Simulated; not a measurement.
```yaml
crystal:
  lattice:
    - [0.06768, 2.98847, 2.98847]
    - [2.98847, 0.06768, 2.98847]
    - [2.98847, 2.98847, 0.06768]
  atoms:
    - { symbol: In, position: [0.00176, 0.00176, 0.00176] }
    - { symbol: P, position: [0.24824, 0.24824, 0.24824] }
```

Level of theory: PBE with spin-orbit coupling, rigid bands (plane waves, PAW). Condition of this run: uniaxial stress along [111] of -3 GPa (compression positive) (the target of the relaxation). How the cell was made: cell and atoms relaxed with PBEsol, then loaded as said.

Problem. Predict the hole conductivity mass (n e² τ/σ) at 300 K, with σ averaged over directions. Along which direction are the holes heaviest?

Solution. 0.47 mₑ from the averaged σ. The mass is strongly anisotropic: the holes are heaviest along [111], the stress axis, and lighter across it.

Problem. Predict the electron conductivity mass (n e² τ/σ) at 300 K, by direction if it differs.

Solution. 0.057 mₑ.

Problem. And the band gap?

Solution. 0.46 eV at this level; semilocal functionals usually fall short of the measured gap.

Rigid bands, one relaxation time for all states, no polarons. Geometry: cell and atoms relaxed with PBEsol.
